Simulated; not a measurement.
Bi on the Li site in ferroelectric LiNbO3. These are PBE, PAW (plane waves to 420 eV) values and carry that method's errors.

Input:

Input:
```yaml
crystal:
  lattice:
    - [-5.19055342, 8.99030226, 0.0]
    - [10.38110686, 0.0, 0.0]
    - [0.0, 0.0, -14.0146927]
  atoms:
    - { symbol: Bi, position: [0.0042153674, 0.0064698157, 0.2190429579] }
    - { symbol: Li, position: [-0.0005760036, -0.0009728297, 0.7181477295] }
    - { symbol: Li, position: [0.1631464933, 0.3270192994, 0.3863110039] }
    - { symbol: Li, position: [0.1657359554, 0.3327429749, 0.884732943] }
    - { symbol: Li, position: [0.3336495842, 0.164483423, 0.0477083499] }
    - { symbol: Li, position: [0.3341276376, 0.1671811654, 0.551236221] }
    - { symbol: Nb, position: [-0.0043744098, 0.0005419663, 0.4970021859] }
    - { symbol: Nb, position: [0.0042883444, 0.0034002748, 1.0026713121] }
    - { symbol: Nb, position: [0.1657162151, 0.3281029021, 0.1638363083] }
    - { symbol: Nb, position: [0.1669582144, 0.3327186933, 0.6664374189] }
    - { symbol: Nb, position: [0.330660479, 0.1704782825, 0.3319383356] }
    - { symbol: Nb, position: [0.3334813217, 0.1675123324, 0.8331357406] }
    - { symbol: O, position: [0.0028612321, 0.1857402432, 0.2730694071] }
    - { symbol: O, position: [0.0047629448, 0.3138762682, 0.7695085034] }
    - { symbol: O, position: [0.0201020832, 0.1630237258, 0.6037052733] }
    - { symbol: O, position: [0.021588753, 0.354048221, 0.1060056049] }
    - { symbol: O, position: [0.1491345413, 0.1672949158, 0.1027227867] }
    - { symbol: O, position: [0.1431491734, 0.4815895187, 0.6035579786] }
    - { symbol: O, position: [0.1716967118, 0.0243235174, 0.93718643] }
    - { symbol: O, position: [0.172766229, 0.1531272036, 0.4348049141] }
    - { symbol: O, position: [0.1859758834, 0.1898560677, 0.7695573701] }
    - { symbol: O, position: [0.1861589113, 0.4964331412, 0.2703633967] }
    - { symbol: O, position: [0.3115453725, 0.3175425866, 0.2736877884] }
    - { symbol: O, position: [0.3089103559, 0.4958121746, 0.7698401936] }
    - { symbol: O, position: [0.3368608373, 0.3565929676, 0.6030823521] }
    - { symbol: O, position: [0.3371442887, 0.4804550002, 0.1039125104] }
    - { symbol: O, position: [0.3527046925, 0.0236339856, 0.4373658791] }
    - { symbol: O, position: [0.3528642774, 0.3298750305, 0.9366521255] }
    - { symbol: O, position: [0.4761762369, 0.1478978537, 0.9371813939] }
    - { symbol: O, position: [0.4764317112, 0.3297122098, 0.4363605703] }
    - { symbol: Li, position: [-0.0007811478, 0.4990996231, 0.2184206363] }
    - { symbol: Li, position: [0.0008315351, 0.5008208514, 0.7180894135] }
    - { symbol: Li, position: [0.1696359636, 0.8372383767, 0.3883397527] }
    - { symbol: Li, position: [0.1667793329, 0.8342389083, 0.8848434459] }
    - { symbol: Li, position: [0.3327899192, 0.6664523277, 0.0521549483] }
    - { symbol: Li, position: [0.3342423864, 0.666988924, 0.5518678048] }
    - { symbol: Nb, position: [0.000949872, 0.5007325844, 0.4995940669] }
    - { symbol: Nb, position: [0.0001426657, 0.5009001594, 0.999690236] }
    - { symbol: Nb, position: [0.170676823, 0.8337093838, 0.1629898494] }
    - { symbol: Nb, position: [0.1659748801, 0.8330660121, 0.6657316706] }
    - { symbol: Nb, position: [0.3331508067, 0.6671370287, 0.3333338786] }
    - { symbol: Nb, position: [0.3329777766, 0.6657084673, 0.8330208078] }
    - { symbol: O, position: [-0.0000343383, 0.6922347001, 0.2689458526] }
    - { symbol: O, position: [0.0035148544, 0.8139547565, 0.7700140142] }
    - { symbol: O, position: [0.020077079, 0.6627744188, 0.602976075] }
    - { symbol: O, position: [0.0173795135, 0.8506838497, 0.1025542751] }
    - { symbol: O, position: [0.1427320174, 0.6618368027, 0.1028172623] }
    - { symbol: O, position: [0.1427101788, 0.9811849137, 0.6038128291] }
    - { symbol: O, position: [0.1720549691, 0.5241472119, 0.9368066337] }
    - { symbol: O, position: [0.1707481832, 0.6471503172, 0.4361213664] }
    - { symbol: O, position: [0.1856347419, 0.6901668999, 0.7706591341] }
    - { symbol: O, position: [0.1885976312, 0.9986858993, 0.2737792045] }
    - { symbol: O, position: [0.3099339867, 0.8137339379, 0.2705772091] }
    - { symbol: O, position: [0.3104245846, 0.9964613197, 0.7702084951] }
    - { symbol: O, position: [0.3367659388, 0.8567769892, 0.6033064981] }
    - { symbol: O, position: [0.3338387554, 0.98144944, 0.1005702101] }
    - { symbol: O, position: [0.3536102745, 0.5241426897, 0.4369470231] }
    - { symbol: O, position: [0.3528666449, 0.829293287, 0.9373295388] }
    - { symbol: O, position: [0.4770044928, 0.6480395711, 0.9363794737] }
    - { symbol: O, position: [0.4768649482, 0.8298488414, 0.4364919518] }
    - { symbol: Li, position: [0.4999121746, -0.0002444525, 0.2176616788] }
    - { symbol: Li, position: [0.5001299928, -0.000329609, 0.7177182071] }
    - { symbol: Li, position: [0.6673374535, 0.3332854971, 0.3853335309] }
    - { symbol: Li, position: [0.6666625714, 0.3339714538, 0.8853836728] }
    - { symbol: Li, position: [0.8374904634, 0.1670663195, 0.0485075181] }
    - { symbol: Li, position: [0.8335074067, 0.1672059145, 0.5521536928] }
    - { symbol: Nb, position: [0.4994877666, 0.0004202552, 0.4992944818] }
    - { symbol: Nb, position: [0.4999593192, 0.000338219, 1.0001097037] }
    - { symbol: Nb, position: [0.6668151367, 0.3335962952, 0.1668117066] }
    - { symbol: Nb, position: [0.6666287677, 0.332769987, 0.6656930185] }
    - { symbol: Nb, position: [0.8313933081, 0.1601849632, 0.3331934623] }
    - { symbol: Nb, position: [0.8336773798, 0.1675783863, 0.8326069822] }
    - { symbol: O, position: [0.5052868486, 0.1906169955, 0.2703063741] }
    - { symbol: O, position: [0.5035649061, 0.3135656277, 0.7704184319] }
    - { symbol: O, position: [0.5201151872, 0.1622615522, 0.6036760087] }
    - { symbol: O, position: [0.5198396058, 0.357968492, 0.1036771342] }
    - { symbol: O, position: [0.6430399231, 0.1615632552, 0.10369869] }
    - { symbol: O, position: [0.6432988243, 0.4800624434, 0.6032595389] }
    - { symbol: O, position: [0.6712031128, 0.0244401693, 0.9363018651] }
    - { symbol: O, position: [0.671270206, 0.1474346167, 0.4361015575] }
    - { symbol: O, position: [0.6855930056, 0.1909521265, 0.7702382345] }
    - { symbol: O, position: [0.6863624614, 0.4965892479, 0.2700450937] }
    - { symbol: O, position: [0.8103145304, 0.3140392979, 0.2696816763] }
    - { symbol: O, position: [0.8101809229, 0.4965947554, 0.7700211686] }
    - { symbol: O, position: [0.8385851998, 0.3578445883, 0.6036125847] }
    - { symbol: O, position: [0.8368341201, 0.4804507394, 0.1031744701] }
    - { symbol: O, position: [0.8491727752, 0.0219963211, 0.4330841956] }
    - { symbol: O, position: [0.8531788811, 0.3299294362, 0.9366610564] }
    - { symbol: O, position: [0.9762972882, 0.147331479, 0.9373719238] }
    - { symbol: O, position: [0.977004579, 0.3294713791, 0.4363165343] }
    - { symbol: Li, position: [0.5001748449, 0.5001502831, 0.2189144957] }
    - { symbol: Li, position: [0.5006047894, 0.5002492224, 0.7177736751] }
    - { symbol: Li, position: [0.6624117746, 0.8274679748, 0.3867429735] }
    - { symbol: Li, position: [0.6656924019, 0.8329525199, 0.8850755421] }
    - { symbol: Li, position: [0.8272819555, 0.66195955, 0.0503102442] }
    - { symbol: Li, position: [0.8340905861, 0.6665315846, 0.5514393807] }
    - { symbol: Nb, position: [0.5008484255, 0.5000603599, 0.4997342713] }
    - { symbol: Nb, position: [0.49904417, 0.4994502363, 0.9997089191] }
    - { symbol: Nb, position: [0.6603645123, 0.828402589, 0.1656951508] }
    - { symbol: Nb, position: [0.6660341986, 0.8325668105, 0.6658226949] }
    - { symbol: Nb, position: [0.8341914515, 0.6724841952, 0.3343061054] }
    - { symbol: Nb, position: [0.8326206017, 0.666749228, 0.8325464449] }
    - { symbol: O, position: [0.5049735082, 0.6904266543, 0.270551772] }
    - { symbol: O, position: [0.5050205908, 0.8136510358, 0.7701961982] }
    - { symbol: O, position: [0.5194326175, 0.6631603944, 0.6035259721] }
    - { symbol: O, position: [0.5183974936, 0.8563281041, 0.1033059628] }
    - { symbol: O, position: [0.6454507826, 0.6639235839, 0.0994435364] }
    - { symbol: O, position: [0.6426915443, 0.9813551521, 0.6035619464] }
    - { symbol: O, position: [0.6701901537, 0.5231006536, 0.9370047248] }
    - { symbol: O, position: [0.6719167969, 0.6474553736, 0.4364748597] }
    - { symbol: O, position: [0.6862077073, 0.6912924242, 0.7702983834] }
    - { symbol: O, position: [0.6867307535, 1.0010466028, 0.272048191] }
    - { symbol: O, position: [0.815703861, 0.8193675444, 0.2702432906] }
    - { symbol: O, position: [0.808767458, 0.9947374772, 0.7699261559] }
    - { symbol: O, position: [0.8376318447, 0.8564640543, 0.6029080418] }
    - { symbol: O, position: [0.8392753133, 0.9835406388, 0.0995349207] }
    - { symbol: O, position: [0.8532825953, 0.5234042374, 0.4369170056] }
    - { symbol: O, position: [0.8523979651, 0.8293311433, 0.937205263] }
    - { symbol: O, position: [0.9761487448, 0.6469123722, 0.9373099392] }
    - { symbol: O, position: [0.9811372718, 0.8331379972, 0.4341147096] }
  host:
    repeats: [2, 2, 1]
    atoms:
      - { symbol: Li, position: [0.0, 0.0, 0.2182839] }
      - { symbol: Li, position: [0.0, 0.0, 0.7182839] }
      - { symbol: Li, position: [0.3333333, 0.6666667, 0.3849506] }
      - { symbol: Li, position: [0.3333333, 0.6666667, 0.8849506] }
      - { symbol: Li, position: [0.6666667, 0.3333333, 0.0516173] }
      - { symbol: Li, position: [0.6666667, 0.3333333, 0.5516173] }
      - { symbol: Nb, position: [0.0, 0.0, 0.4995256] }
      - { symbol: Nb, position: [0.0, 0.0, 0.9995256] }
      - { symbol: Nb, position: [0.3333333, 0.6666667, 0.1661922] }
      - { symbol: Nb, position: [0.3333333, 0.6666667, 0.6661922] }
      - { symbol: Nb, position: [0.6666667, 0.3333333, 0.3328589] }
      - { symbol: Nb, position: [0.6666667, 0.3333333, 0.8328589] }
      - { symbol: O, position: [0.0087981, 0.3808065, 0.2700635] }
      - { symbol: O, position: [0.0087981, 0.6279917, 0.7700635] }
      - { symbol: O, position: [0.038675, 0.3245352, 0.6033968] }
      - { symbol: O, position: [0.038675, 0.7141398, 0.1033968] }
      - { symbol: O, position: [0.2858602, 0.3245352, 0.1033968] }
      - { symbol: O, position: [0.2858602, 0.961325, 0.6033968] }
      - { symbol: O, position: [0.3421315, 0.0474732, 0.9367302] }
      - { symbol: O, position: [0.3421315, 0.2946583, 0.4367302] }
      - { symbol: O, position: [0.3720083, 0.3808065, 0.7700635] }
      - { symbol: O, position: [0.3720083, 0.9912019, 0.2700635] }
      - { symbol: O, position: [0.6191935, 0.6279917, 0.2700635] }
      - { symbol: O, position: [0.6191935, 0.9912019, 0.7700635] }
      - { symbol: O, position: [0.6754648, 0.7141398, 0.6033968] }
      - { symbol: O, position: [0.6754648, 0.961325, 0.1033968] }
      - { symbol: O, position: [0.7053417, 0.0474732, 0.4367302] }
      - { symbol: O, position: [0.7053417, 0.6578685, 0.9367302] }
      - { symbol: O, position: [0.9525268, 0.2946583, 0.9367302] }
      - { symbol: O, position: [0.9525268, 0.6578685, 0.4367302] }
basis:
  ecutwfc: 420
  ecutrho_ratio: 4
  xc_grid: 2
kpoints:
  mp_grid: { grid: [2, 2, 2] }
hamiltonian:
  xc: pbe
  dispersion: none
  pseudopotentials: { kind: paw }
total_charge: 2
scf:
  n_extra_bands: 33
  occupations: { method: fermi_dirac, width: 0.01 }
relax:
  f_tol: 0.02
  max_steps: 90
checkpoint:
  write: qp2m0.run
  write_every: 1000
output:
  forces: true
  charged_corrections:
    epsilon: [5.339, 5.339, 5.039]
    static_epsilon: [42.911, 42.911, 24.885]
    defect_position: [0.0, 0.0, 0.218284]
```

Output (later SCF tables left out, long numbers rounded):

```
Relaxation: its limit of steps is 90 (relax.max_steps)
WARN dft: RAYON_NUM_THREADS=8 ignored (pool sized by the plan → 8); use --threads N
Pseudopotentials: kind: paw
Pseudopotential: Bi, paw, valence charge 15
Pseudopotential: Li, paw, valence charge 3
Pseudopotential: Nb, paw, valence charge 13
Pseudopotential: O, paw, valence charge 6
Functional definition: PBE
Crystal: 120 atoms, lattice volume = 1307.981 Å³
Basis set: ecut = 420 eV, 25601 PW (Γ), exchange–correlation on 144×144×192 points (8 copies of the dense FFT grid, shifted against one another)
Bands: 446, of which v1, the nominal top of the filled ones, is band 413 counted from 1 (412 counted from 0)
Symmetry: 1 space group operations
Space group: P1 (ITA 1), of the structure as read, at distance tolerance 1.1e-4 Å
k-points: 8
Initial density: superposition of atomic densities (neutral atoms scaled as one to the charged cell's electrons …
Initial wavefunctions: pseudopotential atomic-orbital guess
Eigensolver: davidson
Functional: x = pbe(κ = 0.804, μ = 0.219515), c = pbe(β = 0.066725)
WARN: concurrent solve slots capped 8 → 6 …
SCF iter   1: F=—  HF=-167356.985867 eV  |F-HF|=—  |Δ(HF+E_count)|=         —  Δρ=5.00e-3  dr2=3.16e-1  ethr=1.77e-3  ⟨swp⟩=6.0  Hψ=13144  notcnv=0  defer=66
all-band conjugate gradients solve this SCF's bands
preconditioner: auto → Resta (q_TF=auto, 2.527 Å⁻¹)
SCF iter   2: F=—  HF=-167356.932766 eV  |F-HF|=—  |Δ(HF+E_count)|=   5.31e-2  Δρ=2.02e-3  dr2=6.34e-2  ethr=3.83e-5  ⟨swp⟩=2.0  Hψ=6807  notcnv=0  defer=217
SCF iter   3: F=—  HF=-167356.928243 eV  |F-HF|=—  |Δ(HF+E_count)|=   4.52e-3  Δρ=1.06e-3  dr2=1.75e-2  ethr=7.68e-6  ⟨swp⟩=3.0  Hψ=5761  notcnv=0  defer=217
SCF iter   4: F=—  HF=-167356.927150 eV  |F-HF|=—  |Δ(HF+E_count)|=   1.09e-3  Δρ=3.20e-4  dr2=1.80e-3  ethr=2.11e-6  ⟨swp⟩=2.0  Hψ=5750  notcnv=0  defer=217
SCF iter   5: F=—  HF=-167356.928657 eV  |F-HF|=—  |Δ(HF+E_count)|=   1.51e-3  Δρ=2.30e-4  dr2=7.31e-4  ethr=2.18e-7  ⟨swp⟩=2.0  Hψ=6030  notcnv=0  defer=217
[...]
--- Relaxed structure (11 steps of the walk, 10 accepted, 0 SCFs on fresh bases) ---
  F+E_penalty+E_count = -167361.19167426 eV   max|allowed force component| = 1.011e-2 eV/Å
  atoms:
    - { symbol: Bi, position: [-3.47959e-06, 0.000179, 0.237360] }
    - { symbol: Li, position: [9.38061e-05, 0.000184, 0.717935] }
    - { symbol: Li, position: [0.160183, 0.330128, 0.386189] }
    - { symbol: Li, position: [0.166120, 0.334392, 0.884209] }
    - { symbol: Li, position: [0.332387, 0.168498, 0.052339] }
    - { symbol: Li, position: [0.336011, 0.166401, 0.555075] }
    - { symbol: Nb, position: [9.90679e-05, 0.000181, 0.498062] }
    - { symbol: Nb, position: [5.2439e-05, 0.000201, 0.997608] }
    - { symbol: Nb, position: [0.169477, 0.349810, 0.165541] }
    - { symbol: Nb, position: [0.165624, 0.330935, 0.666323] }
    - { symbol: Nb, position: [0.351128, 0.180185, 0.337275] }
    - { symbol: Nb, position: [0.333358, 0.167749, 0.831798] }
    - { symbol: O, position: [0.006854, 0.216883, 0.274152] }
    - { symbol: O, position: [0.004371, 0.312957, 0.769460] }
    - { symbol: O, position: [0.018843, 0.162612, 0.601248] }
    - { symbol: O, position: [0.017744, 0.359235, 0.100538] }
    - { symbol: O, position: [0.137985, 0.164394, 0.108910] }
    - { symbol: O, position: [0.142739, 0.481720, 0.603099] }
    - { symbol: O, position: [0.171354, 0.023990, 0.937849] }
    - { symbol: O, position: [0.168406, 0.144616, 0.430883] }
    - { symbol: O, position: [0.184657, 0.189912, 0.768672] }
    - { symbol: O, position: [0.187942, 0.500899, 0.267763] }
    - { symbol: O, position: [0.308648, 0.309214, 0.268020] }
    - { symbol: O, position: [0.309690, 0.495498, 0.767976] }
    - { symbol: O, position: [0.335934, 0.354785, 0.602761] }
    - { symbol: O, position: [0.339317, 0.486104, 0.100889] }
    - { symbol: O, position: [0.356611, 0.026439, 0.439703] }
    - { symbol: O, position: [0.349726, 0.326911, 0.936175] }
    - { symbol: O, position: [0.477547, 0.148550, 0.934070] }
    - { symbol: O, position: [0.477939, 0.328417, 0.438528] }
    - { symbol: Li, position: [-0.005626, 0.499957, 0.216045] }
    - { symbol: Li, position: [1.83353e-05, 0.499517, 0.720404] }
    - { symbol: Li, position: [0.170035, 0.840135, 0.386202] }
    - { symbol: Li, position: [0.168185, 0.834168, 0.884166] }
    - { symbol: Li, position: [0.333359, 0.666877, 0.042951] }
    - { symbol: Li, position: [0.333425, 0.666857, 0.558170] }
    - { symbol: Nb, position: [0.004351, 0.501213, 0.503372] }
    - { symbol: Nb, position: [-0.001483, 0.499742, 0.995732] }
    - { symbol: Nb, position: [0.180292, 0.830791, 0.165554] }
    - { symbol: Nb, position: [0.165340, 0.834708, 0.666308] }
    - { symbol: Nb, position: [0.333279, 0.666847, 0.337090] }
    - { symbol: Nb, position: [0.333447, 0.666881, 0.829931] }
    - { symbol: O, position: [0.000596, 0.691653, 0.268002] }
    - { symbol: O, position: [0.005260, 0.815653, 0.768684] }
    - { symbol: O, position: [0.018876, 0.664483, 0.602716] }
    - { symbol: O, position: [0.026409, 0.862347, 0.108913] }
    - { symbol: O, position: [0.146747, 0.660973, 0.100886] }
    - { symbol: O, position: [0.143786, 0.981530, 0.601280] }
    - { symbol: O, position: [0.170321, 0.524417, 0.934045] }
    - { symbol: O, position: [0.171187, 0.649322, 0.436109] }
    - { symbol: O, position: [0.185820, 0.690673, 0.767969] }
    - { symbol: O, position: [0.210046, 0.993508, 0.274153] }
    - { symbol: O, position: [0.312985, 0.812450, 0.267797] }
    - { symbol: O, position: [0.308597, 0.995988, 0.769461] }
    - { symbol: O, position: [0.339026, 0.857632, 0.603083] }
    - { symbol: O, position: [0.341464, 0.982539, 0.100557] }
    - { symbol: O, position: [0.351049, 0.522061, 0.436062] }
    - { symbol: O, position: [0.354027, 0.830006, 0.934054] }
    - { symbol: O, position: [0.475918, 0.646287, 0.934064] }
    - { symbol: O, position: [0.478321, 0.829247, 0.436114] }
    - { symbol: Li, position: [0.505485, 0.005910, 0.216090] }
    - { symbol: Li, position: [0.499571, 0.000358, 0.720350] }
    - { symbol: Li, position: [0.666726, 0.333509, 0.389789] }
    - { symbol: Li, position: [0.666765, 0.333562, 0.883072] }
    - { symbol: Li, position: [0.831732, 0.164109, 0.052428] }
    - { symbol: Li, position: [0.833918, 0.169944, 0.555134] }
    - { symbol: Nb, position: [0.496916, -0.004114, 0.503330] }
    - { symbol: Nb, position: [0.501182, 0.001753, 0.995731] }
    - { symbol: Nb, position: [0.666738, 0.333549, 0.162639] }
    - { symbol: Nb, position: [0.666759, 0.333546, 0.666384] }
    - { symbol: Nb, position: [0.820050, 0.171285, 0.337282] }
    - { symbol: Nb, position: [0.832575, 0.165916, 0.831778] }
    - { symbol: O, position: [0.512107, 0.192024, 0.269993] }
    - { symbol: O, position: [0.504004, 0.314513, 0.769711] }
    - { symbol: O, position: [0.520330, 0.161691, 0.604284] }
    - { symbol: O, position: [0.517734, 0.356604, 0.101827] }
    - { symbol: O, position: [0.643703, 0.161498, 0.101827] }
    - { symbol: O, position: [0.641369, 0.480043, 0.604313] }
    - { symbol: O, position: [0.673430, 0.023191, 0.936173] }
    - { symbol: O, position: [0.671969, 0.149822, 0.438533] }
    - { symbol: O, position: [0.685817, 0.189809, 0.769701] }
    - { symbol: O, position: [0.679897, 0.488248, 0.269984] }
    - { symbol: O, position: [0.808388, 0.320438, 0.269952] }
    - { symbol: O, position: [0.810539, 0.496321, 0.769727] }
    - { symbol: O, position: [0.838716, 0.359017, 0.604272] }
    - { symbol: O, position: [0.838846, 0.482571, 0.101832] }
    - { symbol: O, position: [0.855780, 0.024035, 0.430800] }
    - { symbol: O, position: [0.851773, 0.329386, 0.934043] }
    - { symbol: O, position: [0.976309, 0.147741, 0.937858] }
    - { symbol: O, position: [0.973933, 0.330447, 0.439712] }
    - { symbol: Li, position: [0.500288, 0.494791, 0.216175] }
    - { symbol: Li, position: [0.500772, 0.500745, 0.720331] }
    - { symbol: Li, position: [0.670069, 0.830208, 0.386197] }
    - { symbol: Li, position: [0.665880, 0.832067, 0.884144] }
    - { symbol: Li, position: [0.836120, 0.667905, 0.052327] }
    - { symbol: Li, position: [0.830326, 0.664305, 0.555094] }
    - { symbol: Nb, position: [0.499039, 0.503356, 0.503293] }
    - { symbol: Nb, position: [0.500526, 0.499138, 0.995750] }
    - { symbol: Nb, position: [0.650330, 0.819877, 0.165619] }
    - { symbol: Nb, position: [0.669338, 0.834952, 0.666296] }
    - { symbol: Nb, position: [0.829084, 0.649111, 0.337286] }
    - { symbol: Nb, position: [0.834373, 0.666953, 0.831784] }
    - { symbol: O, position: [0.499490, 0.687456, 0.267799] }
    - { symbol: O, position: [0.504891, 0.814533, 0.767989] }
    - { symbol: O, position: [0.518639, 0.661384, 0.603065] }
    - { symbol: O, position: [0.514269, 0.853608, 0.100841] }
    - { symbol: O, position: [0.641074, 0.658848, 0.100557] }
    - { symbol: O, position: [0.645637, 0.981522, 0.602757] }
    - { symbol: O, position: [0.670923, 0.522773, 0.934057] }
    - { symbol: O, position: [0.669973, 0.643763, 0.439764] }
    - { symbol: O, position: [0.687384, 0.691737, 0.769440] }
    - { symbol: O, position: [0.691120, 0.999799, 0.267996] }
    - { symbol: O, position: [0.783471, 0.790255, 0.274205] }
    - { symbol: O, position: [0.810456, 0.995092, 0.768681] }
    - { symbol: O, position: [0.837779, 0.856598, 0.601263] }
    - { symbol: O, position: [0.835988, 0.973883, 0.108976] }
    - { symbol: O, position: [0.850588, 0.522420, 0.438502] }
    - { symbol: O, position: [0.852575, 0.828943, 0.937832] }
    - { symbol: O, position: [0.977118, 0.650598, 0.936198] }
    - { symbol: O, position: [0.976340, 0.832003, 0.430838] }
```
